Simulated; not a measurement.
# InSe (P-6m2, No. 187; cell taken from a computed entry): band gap by level of theory

No measured value is used here.

| level (code) | value (eV) | cell (Å³/atom) |
|---|---|---|
| LDA | 0.24 | 29.34 |
| PBEsol | 0.37 | 29.34 |
| r²SCAN | ? | 29.34 |
| r²SCAN+rVV10 | 0.80 | 29.44 |
| PBE0 | 1.85 | 30.78 |

**Question.** What belongs in the gaps?

**Answer.** 
- r²SCAN, value (eV): 0.90

Computed values are for a static lattice. Levels without +SOC have no spin–orbit coupling; where heavier elements are present it shifts gaps, mostly down, and can invert bands.  r²SCAN+rVV10, PBE0: the gap is read on the k mesh or supercell of the run alone and can be too large. r²SCAN+rVV10: the relaxation could not lower the start's symmetry, so the cell can be a saddle point above a distorted one. Values are at the PBEsol cell; r²SCAN+rVV10 at the level's own relaxed cell; PBE0 at the r²SCAN cell. Cutoffs and k meshes differ between the levels. The program's density-functional and Hartree–Fock values are scalar-relativistic unless marked +SOC, with PAW data made under PBE.
